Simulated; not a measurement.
The (331) surface of germanium, Cl on a one-bond Ge at depth 0.0 Å, H on the other 5 dangling bonds (bottom of the slab: built like the top, H on every dangling bond, free)

The numbers are results of PBE (plane waves to 420 eV, PAW), not measurements.

Slab: 40 atoms, 11.8 Å thick at the start with caps and adatoms (thin: gaps and levels are the slab's own); k 4x4x1, smearing 0.025 eV, dipole-corrected; 4 atoms held, the rest relaxed; no symmetry held; no spin, no spin-orbit, no U. In PBE it is, or lies within 0.01 eV a 1x1 cell of, the lowest of the 2 structures of its composition computed so far; larger cells were not tried.

- gap of the slab on its k-mesh = 0.64 eV
- highest filled level below the top vacuum level = 5.06 eV
- energy released by relaxation = 0.11 eV
- cost = about 17 core-minutes (a rough figure)
